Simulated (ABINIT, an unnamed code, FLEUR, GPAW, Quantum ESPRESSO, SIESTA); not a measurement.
## Code comparison for SiC (P6_3mc, 8 atoms in the cell)

Self-consistent single point.

```
SiC
1.0
    3.02814     0.00000     0.00000
   -1.51407     2.62245     0.00000
    0.00000     0.00000     9.91336
Si C
4 4
Direct
  0.00000   0.00000   0.00000
  0.00000   0.00000   0.50000
  0.66667   0.33333   0.75018
  0.33333   0.66667   0.25018
  0.00000   0.00000   0.81216
  0.00000   0.00000   0.31216
  0.66667   0.33333   0.56329
  0.33333   0.66667   0.06329
```

All programs got the same cell, k-point mesh and kind of occupations (in the unnamed code's words: kpoints.mp_grid.grid = 12 12 4; scf.occupations.method = gaussian; scf.occupations.width = 0.0147 Ry); potentials, basis and cutoffs are each program's usual ones.

```
code                                                                                                                                model  pressure (GPa)  largest force (eV/Å)  gap on the mesh (eV)  k-points           cutoff
----------------  -----------------------------------------------------------------------------------------------------------------------  --------------  --------------------  --------------------  --------  ---------------
ABINIT                                                           PBE, norm-conserving pseudopotentials (PseudoDojo nc-sr-05 PBE standard)           15.56                 0.366                 2.213        57          1116 eV
unnamed                                                                                                                    PBE, PAW files           15.52                 0.367                 2.208        57          default
Quantum ESPRESSO                                                                           PBE, GBRV 1.5 ultrasoft (PBE) pseudopotentials           15.31                 0.367                 2.218        57            40 Ry
GPAW                                                                                         PBE, GPAW PAW datasets PBE (gpaw-data 1.0.1)               –                 0.369                     –        57           950 eV
FLEUR                                                                        PBE, all-electron FLAPW (FLEUR), scalar-relativistic valence               –                 0.366                 2.212        57  Kmax 4.6 1/bohr
SIESTA            GGA PBE, numerical atomic orbitals DZP, PseudoDojo PBE standard norm-conserving potentials (rewritten from UPF to PSML)           17.60                 0.358                 2.199       320      grid 350 Ry
```

Size of the force on each atom (eV/Å): Sizes of forces hide their directions.

| code | Si1 | Si2 | Si3 | Si4 | C5 | C6 | C7 | C8 |
|---|---|---|---|---|---|---|---|---|
| ABINIT | 0.119 | 0.119 | 0.027 | 0.027 | 0.220 | 0.220 | 0.366 | 0.366 |
| unnamed code | 0.121 | 0.121 | 0.027 | 0.027 | 0.219 | 0.219 | 0.367 | 0.367 |
| Quantum ESPRESSO | 0.121 | 0.121 | 0.027 | 0.027 | 0.219 | 0.219 | 0.367 | 0.367 |
| GPAW | 0.113 | 0.113 | 0.030 | 0.030 | 0.224 | 0.224 | 0.369 | 0.369 |
| FLEUR | 0.121 | 0.121 | 0.027 | 0.027 | 0.219 | 0.219 | 0.366 | 0.366 |
| SIESTA | 0.073 | 0.073 | 0.026 | 0.026 | 0.260 | 0.260 | 0.358 | 0.358 |

A dash marks a value that a program does not give, or that is left out as unsure.

No gap is tabulated for GPAW: it is not read from that output, or partly filled or unconverged empty levels leave it unsure.

Gaps are read on the mesh.

The spread over the programs that give each value: pressure within 2.29 GPa; largest force within 0.011 eV/Å; gap on the mesh within 0.019 eV.

The starting cell was generated: these elements placed on a structure prototype, without a prior relaxation; it need not be a known phase or ordering of this composition. Its lattice was rescaled by a random factor within 2.5 % of one. On the unnamed code's run: In the base run, with a pressure of about 16 GPa the cell is away from its equilibrium volume at this level.

**Question.** Why do the programs differ, and what cannot be compared?

**Answer.** Differences of this kind can come from the potentials, where these differ, and from what each basis and cutoff leave unconverged. The zero of total energies and Fermi levels follows the potentials and each program's conventions, so they are not compared here. SIESTA uses small atom-centred bases, whose incompleteness enters pressures, forces and empty levels differently from a plane-wave cutoff. FLEUR treats all electrons, but the usual bases taken here (sphere radii, linearisation, local orbitals, empty states) were not tested for convergence, so the values are no reference for the others. The unnamed code's pressure is given at a fixed set of plane waves, as the other plane-wave codes print theirs; with its correction for the finite basis it is 15.67 GPa. The smearing width is practically the same in all programs, so it does not explain the differences. The pressure of GPAW is left out: its cutoff lies under the one at which its stress was checked. The programs reduce the same mesh by symmetry to different extents, which changes the work and not the result. In the pressure, SIESTA (by 2.08) lies more than 1 GPa from the median of the plane-wave programs.

The unnamed code is an electronic-structure program.

Keys are those of the unnamed code.
